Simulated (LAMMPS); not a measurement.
LAMMPS 22 Jul 2025, classical MD, SNAP (Cu_Zuo_JPCA2020.snapcoeff): Cu, 6912 atoms.

```yaml
task: MD, nve
potential: SNAP, Cu_Zuo_JPCA2020.snapcoeff Cu_Zuo_JPCA2020.snapparam
copies_of_the_repeat_unit: 12×12×12
shape (slab and sphere leave vacuum in the box): bulk
temperature: 800 K
steps: 80
timestep: 1 fs
neighbor_skin: 2 Å
neigh_modify: every 1 delay 0 check yes
thermo: 10
newton: on (default)
atom_modify sort (bins of 2 Å where set): 1000 (default)
comm_style: brick (default)
box: 43.4 × 43.4 × 43.4 Å
start: generated fcc lattice, warmed in an untimed run
compared_values: energy and forces of the first step, drift over the run
```

Hardware: Arm Neoverse V2, 96 cores on 1 socket, no SMT, 1 L3 cache group.

Times are wall-clock medians of two to five runs, from launch to exit, with nothing else on the machine. Unless noted, each process is bound to its own block of adjacent cores. Build: PyPI wheel: MPICH, OPENMP and OPT packages. Other compilers and libraries give other times. Scratch files lie in a memory file system. A preparatory run goes ahead and isn't timed.

Started as
```bash
# ahead of the timed run: OMP_NUM_THREADS=1 mpirun -np 48 lmp -in in.warm -log none -nocite
OMP_NUM_THREADS=1 mpirun -np 48 lmp -in in.lmp -log log.lammps -nocite
```
(48 ranks, steps = 80, timestep = 1 fs) it takes 2.0 s and 0 neighbour list builds.

**Question.** Predict the time once the run is changed to steps = 26, timestep = 3 fs.

**Answer.** About 0.80 s (3 runs within 1 %): 2.5× as fast. The largest move is in pair forces (Pair): 1.6 s to 0.53 s. The steps go from 80 to 26. Change in the result: energy equal as printed, forces on 48 atoms equal as printed, drift of the total energy under 0.001 meV an atom.
